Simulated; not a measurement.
A structure of (AlN)6/(GaN)6 zinc blende (001) superlattice on AlN +3.0% (AlN and GaN held in this type, which need not be the stable form) off equilibrium:

```yaml
crystal:
  lattice:
    - [3.20687, 0.00000, 0.00000]
    - [0.00000, 3.20687, 0.00000]
    - [0.00000, 0.00000, 26.62922]
  atoms:
    - { symbol: Al, position: [0.00000, 0.00000, 0.00000] }
    - { symbol: N, position: [0.50000, 0.00000, 0.04047] }
    - { symbol: Al, position: [0.50000, 0.50000, 0.08094] }
    - { symbol: N, position: [0.00000, 0.50000, 0.12141] }
    - { symbol: Al, position: [0.00000, 0.00000, 0.16188] }
    - { symbol: N, position: [0.50000, 0.00000, 0.20234] }
    - { symbol: Al, position: [0.50000, 0.50000, 0.24281] }
    - { symbol: N, position: [0.00000, 0.50000, 0.28328] }
    - { symbol: Al, position: [0.00000, 0.00000, 0.32375] }
    - { symbol: N, position: [0.50000, 0.00000, 0.36422] }
    - { symbol: Al, position: [0.50000, 0.50000, 0.40469] }
    - { symbol: N, position: [0.00000, 0.50000, 0.44516] }
    - { symbol: Ga, position: [0.00000, 0.00000, 0.48802] }
    - { symbol: N, position: [0.50000, 0.00000, 0.53089] }
    - { symbol: Ga, position: [0.50000, 0.50000, 0.57375] }
    - { symbol: N, position: [0.00000, 0.50000, 0.61662] }
    - { symbol: Ga, position: [0.00000, 0.00000, 0.65948] }
    - { symbol: N, position: [0.50000, 0.00000, 0.70234] }
    - { symbol: Ga, position: [0.50000, 0.50000, 0.74521] }
    - { symbol: N, position: [0.00000, 0.50000, 0.78807] }
    - { symbol: Ga, position: [0.00000, 0.00000, 0.83094] }
    - { symbol: N, position: [0.50000, 0.00000, 0.87380] }
    - { symbol: Ga, position: [0.50000, 0.50000, 0.91667] }
    - { symbol: N, position: [0.00000, 0.50000, 0.95953] }
```

Method: PBE (plane waves to 420 eV, PAW). No spin–orbit coupling. Its k-point mesh 8×8×1, Fermi–Dirac width 0.01 eV.

Task: What forces act on the atoms (eV/Å, in the order given), and what is the pressure?

Result: 
| atom | Fx | Fy | Fz |
|---|---|---|---|
| Al1 | 0.000 | 0.000 | -0.110 |
| N2 | 0.000 | 0.000 | -0.024 |
| Al3 | 0.000 | 0.000 | -0.002 |
| N4 | 0.000 | 0.000 | 0.001 |
| Al5 | 0.000 | 0.000 | -0.001 |
| N6 | 0.000 | 0.000 | 0.000 |
| Al7 | 0.000 | 0.000 | 0.001 |
| N8 | 0.000 | 0.000 | -0.001 |
| Al9 | 0.000 | 0.000 | 0.002 |
| N10 | 0.000 | 0.000 | 0.024 |
| Al11 | 0.000 | 0.000 | 0.110 |
| N12 | 0.000 | 0.000 | -0.419 |
| Ga13 | 0.000 | 0.000 | 0.080 |
| N14 | 0.000 | 0.000 | 0.027 |
| Ga15 | 0.000 | 0.000 | 0.000 |
| N16 | 0.000 | 0.000 | -0.001 |
| Ga17 | 0.000 | 0.000 | 0.000 |
| N18 | 0.000 | 0.000 | 0.000 |
| Ga19 | 0.000 | 0.000 | 0.000 |
| N20 | 0.000 | 0.000 | 0.001 |
| Ga21 | 0.000 | 0.000 | 0.000 |
| N22 | 0.000 | 0.000 | -0.027 |
| Ga23 | 0.000 | 0.000 | -0.080 |
| N24 | 0.000 | 0.000 | 0.419 |

Pressure: -3.21 GPa.
